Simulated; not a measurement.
A calculation on LaBr3 (P6₃/m, No. 176) returned lattice constant a 7.733 Å, lattice parameter c 4.439 Å.

Q: Which level of theory produced these numbers?
A) revPBE
B) PBE0
C) PBEsol-D3(BJ)
D) RPBE

A: C, PBEsol-D3(BJ)

The others give: PBE0 8.067 Å, 4.506 Å; RPBE 11.992 Å, 4.082 Å; revPBE 8.469 Å, 4.439 Å.

Unless a cell is named, each level is at its own relaxed cell (PBE0 31.74, PBEsol-D3(BJ) 28.73, revPBE 34.47, RPBE 63.54 Å³/atom).

Caveats: under RPBE, without a dispersion correction, the crystal came apart into separate chains along c, in which La has six Br neighbours rather than nine, so its cell isn't that of the real, UCl₃-type crystal. revPBE's cell is over a tenth larger in volume than the published one. The program's density-functional and Hartree–Fock values are scalar-relativistic unless marked +SOC, with PAW data made under PBE.
